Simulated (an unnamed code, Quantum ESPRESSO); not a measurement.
A Quantum ESPRESSO input for a self-consistent single point of YbSi (Cmcm, 4 atoms in the cell) (DFT, PBEsol, plane waves, SSSP 1.1.2 efficiency (PBE) pseudopotentials):

```fortran
&control
   calculation = 'scf',
   prefix = 'pwscf',
   outdir = './work',
   pseudo_dir = './',
   verbosity = 'high',
   tprnfor = .true.,
   tstress = .true.,
/
&system
   ibrav = 0,
   nat = 4,
   ntyp = 2,
   ecutwfc = 50,
   ecutrho = 400,
   occupations = 'smearing',
   smearing = 'gaussian',
   degauss = 0.0073499,
   input_dft = 'pbesol',
/
&electrons
   conv_thr = 1e-10,
   mixing_beta = 0.7,
/
ATOMIC_SPECIES
Yb   173.0540  Yb.GGA-PBE-paw-v1.0.UPF
Si    28.0850  Si.pbe-n-rrkjus_psl.1.0.0.UPF
CELL_PARAMETERS angstrom
   2.27035500    -5.30911500     0.00000000
   2.27035500     5.30911500     0.00000000
   0.00000000     0.00000000     3.88198000
ATOMIC_POSITIONS crystal
Yb    0.13826000    0.86174000    0.75000000
Yb    0.86174000    0.13826000    0.25000000
Si    0.43065000    0.56935000    0.75000000
Si    0.56935000    0.43065000    0.25000000
K_POINTS automatic
6 6 7  0 0 0
```

Problem. Translate this input to the unnamed code.

Solution. One input that does it (others would too):

Unnamed-code input:
```yaml
# YbSi
crystal:
  lattice:
    - [2.27035500, -5.30911500, 0.00000000]
    - [2.27035500, 5.30911500, 0.00000000]
    - [0.00000000, 0.00000000, 3.88198000]
  atoms:
    - { symbol: Yb, position: [0.13826000, 0.86174000, 0.75000000] }
    - { symbol: Yb, position: [0.86174000, 0.13826000, 0.25000000] }
    - { symbol: Si, position: [0.43065000, 0.56935000, 0.75000000] }
    - { symbol: Si, position: [0.56935000, 0.43065000, 0.25000000] }
kpoints:
  mp_grid: { grid: [6, 6, 7] }
hamiltonian:
  xc: pbesol
  pseudopotentials: { paw: { folder: ./paw }, kind: paw }
scf:
  occupations: { method: gaussian, width: 0.1 eV }
output:
  forces: true
  eigenvalues: true
  stress: true
```

Basis settings and potentials, where a program has them, do not carry over. This input uses DFT, PBEsol, plane waves, PAW files made with PBE.

The starting cell comes from a database of computed structures (which also holds hypothetical and non-ambient phases and stackings), without a prior relaxation at this level.
